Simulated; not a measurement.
Consider MgS in the rock salt structure (space group Fm-3m, No. 225).

```
MgS
1.0
    0.00000     2.56462     2.56462
    2.56462     0.00000     2.56462
    2.56462     2.56462     0.00000
Mg S
1 1
Cartesian
  0.00000   0.00000   0.00000
  2.56462   2.56462   2.56462
```

Cartesian axes are those of the cell as printed.

Calculations: LDA (plane waves to 420 eV, PAW, without spin-orbit coupling).

Strains are applied to the cell and any free atomic positions relax; under biaxial strain the out-of-plane vector relaxes too.

One change was made to it. Results:

The energy goes up by 5.4 meV/atom; the valley order (the lowest conduction-band minima on the path, energy above the VBM, named in the base's zone) goes from X along ⟨100⟩ 2.65 eV; Γ 3.83 eV to X along ⟨100⟩ (all three still equivalent) 2.59 eV; Γ 3.92 eV; the smallest direct gap goes up by 0.09 eV (3.83 eV → 3.92 eV).

### Question
Name the change that was made.
A. biaxial strain −1.67 %, plane normal [111], relaxed out of plane
B. biaxial strain −2.08 %, plane normal [111], relaxed out of plane
C. biaxial strain +0.83 %, plane normal [111], relaxed out of plane
D. biaxial strain +0.42 %, plane normal [111], relaxed out of plane

### Answer
A, biaxial strain −1.67 %, plane normal [111], relaxed out of plane. For comparison, the valley order in the other runs: biaxial strain +0.83 %, plane normal [111], relaxed out of plane gives X along ⟨100⟩ 2.54 eV; Γ 3.64 eV; biaxial strain +0.42 %, plane normal [111], relaxed out of plane gives X along ⟨100⟩ 2.59 eV; Γ 3.73 eV; biaxial strain −2.08 %, plane normal [111], relaxed out of plane gives X along ⟨100⟩ 2.57 eV; Γ 3.93 eV.

Stability against distortions was not tested.

The program is a first-principles code.
